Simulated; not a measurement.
Structures of equal composition on the (111)A surface of zinc-blende InP (In plane on top): 2x2 Mg adatom at H3; 2x2 Mg adatom at T4. The slabs share one bottom face, and each structure is named by its start. These are constructed structures in small cells; real faces may alloy, dewet or reconstruct in larger ones, and not all known structures of the face are among them. Slabs of about 15 Å, Fermi-Dirac smearing of 0.025 eV. Bottom of the slabs: 3 H on the 4 bottom sites of each 2x2 cell. Relaxed from the named starts with such symmetry as they have, on meshes of like density; energies extrapolated to zero smearing; spin only where a row says so; no spin-orbit coupling, no U. Brackets mark spin-polarised runs, whose order is one that fits the cell.

Level of theory: r2SCAN, at the PBE geometry (plane waves to 500 eV, PAW).

Q: Order them by energy per 1x1 cell (lowest first) at the level r2SCAN, at the PBE geometry.

A: 2x2 Mg adatom at T4 (0.000 eV [spin, 1.0 μB a 2x2 cell], gap 0.51 eV on the mesh), 2x2 Mg adatom at H3 (0.014 eV [spin, 1.0 μB a 2x2 cell], gap 0.29 eV on the mesh)
